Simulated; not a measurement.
Response to strain in HgSe

The parent structure is HgSe in the zinc blende structure (space group F-43m, No. 216; a = 6.2596 Å). Axes: x, y, z lie along the cube axes.

Strains are applied to the cell and any free atomic positions relax; under stress the whole cell relaxes.

The values are results of PBE, scalar-relativistic without spin-orbit coupling, earlier PAW set, not measurements.

Candidates:
(a) strain tensor (xx, yy, zz, yz, xz, xy) = (+0.46, +0.23, +0.04, −1.40, +0.06, −0.33) %
(b) uniaxial stress, 1 GPa tension along z
(c) strain tensor (xx, yy, zz, yz, xz, xy) = (−1.28, +0.55, +0.51, +1.33, +0.33, −0.98) %
(d) uniaxial strain ε_xx = −0.87 %

Notes on the quantities. energy relative to the base: free energy F.

Q: Order them by energy relative to the base, highest first.

A: (b) uniaxial stress, 1 GPa tension along z (+3.9 meV/atom), (c) strain tensor (xx, yy, zz, yz, xz, xy) = (−1.28, +0.55, +0.51, +1.33, +0.33, −0.98) % (+2.6 meV/atom), (a) strain tensor (xx, yy, zz, yz, xz, xy) = (+0.46, +0.23, +0.04, −1.40, +0.06, −0.33) % (+1.9 meV/atom), (d) uniaxial strain ε_xx = −0.87 % (+0.4 meV/atom)

Beyond what the load breaks, stability against distortions was not tested. The final runs are not spin-polarised.
